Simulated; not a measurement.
Start of a relaxation of hexagonal WC (1 0 0) on zinc-blende GaAs (0 0 1) (film strained to the substrate, started from cuts of the bulks and a machine-learned relaxation; slabs As6Ga5 and W8C8, which can lie off the formulas), prepared with a machine-learned potential:

```xyz
27
Lattice="4.0628 0.0000 0.0363 0.0000 4.0628 0.0049 1.9438 1.0504 27.3027" Properties=species:S:1:pos:R:3 pbc="T T T"
As     4.2235     2.0277     3.7024
As     2.4501     3.9660     0.6187
As     4.1424     2.0055     9.5477
As     2.1067     4.0609     6.6019
As     3.6753     2.1257    15.8843
As     2.1139     3.9325    12.4343
Ga     4.1217     4.0561     5.1811
Ga     2.1990     1.9324     2.2407
Ga     4.1516     4.0519    10.9668
Ga     2.1202     2.0309     8.0709
Ga     1.8896     1.8772    13.8276
W      3.5024     1.9681    18.6886
W      1.4671     4.0028    18.5090
C      2.5756     3.0057    17.1233
C      4.5351     1.0104    17.1266
W      4.4882     2.9769    21.2590
W      2.4466     0.9354    21.2378
C      3.4839     3.9915    19.6031
C      1.4565     1.9559    19.5783
W      5.4575     3.9868    23.8306
W      3.4374     1.9612    23.8172
C      4.4707     0.9428    22.1225
C      2.4417     2.9702    22.1044
W      2.3726     4.9905    26.2640
W      4.4260     2.9856    26.3302
C      5.4580     1.9732    24.6715
C      3.4178     3.9779    24.6536
```

All values below come from PBE (plane waves to 420 eV, PAW). Scalar-relativistic, without spin–orbit coupling; the runs are not spin-polarised. Its k-point mesh 8×8×1, Fermi–Dirac width 0.05 eV.

Held fixed: cell quantities a, b, gamma; free forces relaxed under 0.04 eV/Å.

Task: What does it relax into, and how much energy is released?

Result: The energy falls by 3.705 eV, and the end has space group P1.

```xyz
27
Lattice="4.0628 0.0000 0.0386 0.0000 4.0628 0.0051 1.9628 1.0522 26.9151" Properties=species:S:1:pos:R:3 pbc="T T T"
As     4.2638     2.0062     3.7508
As     2.2582     4.0342     0.7601
As     4.2064     1.9942     9.5189
As     2.2030     4.0311     6.6224
As     4.1587     1.9840    15.3105
As     2.1443     4.0196    12.3843
Ga     4.2482     4.0359     5.1984
Ga     2.2475     2.0023     2.3088
Ga     4.1892     4.0236    10.9519
Ga     2.1887     1.9979     8.0540
Ga     2.1634     1.9857    13.8127
W      3.3874     1.9581    18.3657
W      1.3615     3.9900    18.3245
C      3.7908     3.3179    16.7337
C      3.9713     0.6490    16.7285
W      4.3843     2.9760    20.9002
W      2.3435     0.9489    20.8793
C      3.3805     3.9946    19.2271
C      1.3450     1.9570    19.1665
W      5.3754     3.9872    23.4376
W      3.3342     1.9637    23.4259
C      4.3674     0.9487    21.7523
C      2.3447     2.9753    21.7315
W      2.2156     4.9568    25.9369
W      4.3741     3.0377    25.9299
C      5.3670     1.9728    24.3271
C      3.3189     3.9820    24.3104
```
